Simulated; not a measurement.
The reference is AlN in the wurtzite structure (space group P6_3mc, No. 186).

```xyz
4
Lattice="3.1302 0.0000 0.0000 -1.5651 2.7109 0.0000 0.0000 0.0000 5.0180" Properties=species:S:1:pos:R:3 pbc="T T T"
Al     0.0000     1.8072     0.0012
Al     1.5651     0.9036     2.5102
N      0.0000     1.8072     1.9157
N      1.5651     0.9036     4.4247
```

Cartesian axes are those of the cell as printed.

Computed with PBE, PAW, 420 eV (spin-orbit coupling left out).

For the base:

Band gap: 4.03 eV
Valence-band top at Γ: 0.00, -0.20, -0.20 eV
Gap character: direct at Γ

One thing is altered: tensor shear ε_xz = +1.33 % (engineering shear γ = 0.0266), atoms relaxed at fixed cell.

Question: Estimate the effect on the energy relative to the base.

Answer: The energy rises by 2.6 meV/atom.

Question: How does this affect the band gap?

Answer: The band gap decreases by 0.037 eV to 4.00 eV.

Question: What happens to the stress?

Answer: The stress (xx, yy, zz, yz, xz, xy; compression positive) amounts to (-0.09, 0.03, 0.11, 0.00, -2.96, 0.00) GPa.

Question: Estimate the effect on the valence-band top at Γ.

Answer: The valence-band top at Γ (three highest levels, from the VBM) goes from 0.00, -0.20, -0.20 eV to 0.00, -0.23, -0.26 eV.

Question: What happens to the gap character?

Answer: The gap character is still direct at Γ.

The cells carry an imposed strain or load. No phonon test of stability was made. Labels are those of the standard path for the cell's own space group.
